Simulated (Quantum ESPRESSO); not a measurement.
Short convergence ladders for CsH₃O₂ (Amm2, 6 atoms in the cell)

```
CsH3O2
1.0
    4.27148     0.00000     0.00000
    0.00000     2.22366     4.04368
    0.00000    -2.22366     4.04368
Cs H O
1 3 2
Direct
  0.00000   0.98533   0.98533
  0.50000   0.55847   0.55847
  0.50000   0.07118   0.45270
  0.50000   0.45270   0.07118
  0.50000   0.67951   0.67951
  0.50000   0.33406   0.33406
```

Base method: LDA (PZ), GBRV 1.5 ultrasoft (LDA) pseudopotentials (plane waves; Quantum ESPRESSO).

Base settings: ecutwfc = 40 Ry; ecutrho = 200 Ry; occupations = fixed; potentials = {Cs: cs_lda_v1.uspp.F.UPF, H: h_lda_v1.4.uspp.F.UPF, O: o_lda_v1.2.uspp.F.UPF}; K_POINTS = automatic 3 3 3 0 0 0; nbnd = 16; conv_thr = 1e-09 Ry; mixing_beta = 0.3.

The count of work is k-points × plane waves × bands × iterations; it is no time. 

**Zone-centre phonons against the cutoff**

In this ladder: ph.x.tr2_ph = 1e-14; ph.x.fildyn = dyn.G; ph.x.epsil = true; dynmat.x.fildyn = dyn.G; dynmat.x.asr = simple. Moved along: ecutrho.

The mesh stays at the base's, so the ladder's end is converged at best in this setting alone.

Frequencies are those of the unrelaxed cell, without the LO-TO term of polar crystals.

Only quantities that move along the ladder and can be compared are tabulated; the gap is left out on so coarse a mesh.

| ecutwfc | highest zone-centre frequency (cm⁻¹) | lowest optical frequency (cm⁻¹) | largest Born charge (mean of the diagonal) (e) |
|---|---|---|---|
| 20 Ry | 3603.2 | 60.6 | 1.416 |
| 28 Ry | 3716.5 | 55.6 | 1.608 |
| 40 Ry | 3736.9 | 53.5 | 1.680 |
| 60 Ry | 3735.0 | 53.5 | 1.681 |

Coarsest ecutwfc that holds the lowest optical frequency within 5 cm⁻¹ of the last step, with all finer ones: 28 Ry; the step before is off by 7.1 cm⁻¹.

Coarsest ecutwfc that holds the largest Born charge (mean of the diagonal) within 0.02 e of the last step, with all finer ones: 40 Ry; the step before is off by 0.073 e.

Coarsest ecutwfc that holds the highest zone-centre frequency within 5 cm⁻¹ of the last step, with all finer ones: 40 Ry; the step before is off by 19 cm⁻¹.

**Zone-centre phonons against the SCF threshold**

In this ladder: ph.x.tr2_ph = 1e-14; ph.x.fildyn = dyn.G; ph.x.epsil = true; dynmat.x.fildyn = dyn.G; dynmat.x.asr = simple.

The mesh stays at the base's, so the ladder's end is converged at best in this setting alone.

Frequencies are those of the unrelaxed cell, without the LO-TO term of polar crystals.

Only quantities that move along the ladder and can be compared are tabulated; the gap is left out on so coarse a mesh.

| conv_thr | highest zone-centre frequency (cm⁻¹) | largest Born charge (mean of the diagonal) (e) |
|---|---|---|
| 7.3e-05 Ry | 3734.9 | 1.690 |
| 7.3e-07 Ry | 3737.0 | 1.680 |
| 7.3e-09 Ry | 3736.9 | 1.680 |
| 7.3e-13 Ry | 3736.9 | 1.680 |

Coarsest conv_thr that holds the largest Born charge (mean of the diagonal) within 0.005 e of the last step, with all finer ones: 7.3e-07 Ry; the step before is off by 0.010 e.

Coarsest conv_thr that holds the highest zone-centre frequency within 1 cm⁻¹ of the last step, with all finer ones: 7.3e-07 Ry; the step before is off by 2.0 cm⁻¹.

**The size of the supercell around a displaced atom**

On CsH3O2 (Amm2, 6 atoms in the cell), and larger cells.

In this ladder: occupations = smearing; nbnd = default; smearing = fd; degauss = 0.0036749 Ry.

Steps: 1 x 1 x 1 supercell, one H atom moved by 0.02 angstrom along z; 2 x 1 x 1 supercell, one H atom moved by 0.02 angstrom along z; and so on, with the mesh thinned in proportion.

Only quantities that move along the ladder and can be compared are tabulated.

```csv
atoms,largest change of a force by the displacement (eV/Å),count of work / last
6,0.3745,0.086
12,0.3744,0.31
24,0.3777,1.0
```

Smallest size that holds the largest change of a force by the displacement within 0.002 eV/Å: not settled: the last two steps still differ by 0.0033 eV/Å, over half the tolerance, so the ladder does not show it.

On the base run: the starting cell comes from a database of computed structures (which also holds hypothetical and non-ambient phases and stackings), without a prior relaxation at this level. Its lattice was rescaled by up to half a per cent. In the base run, forces exceed 1 eV/Å.
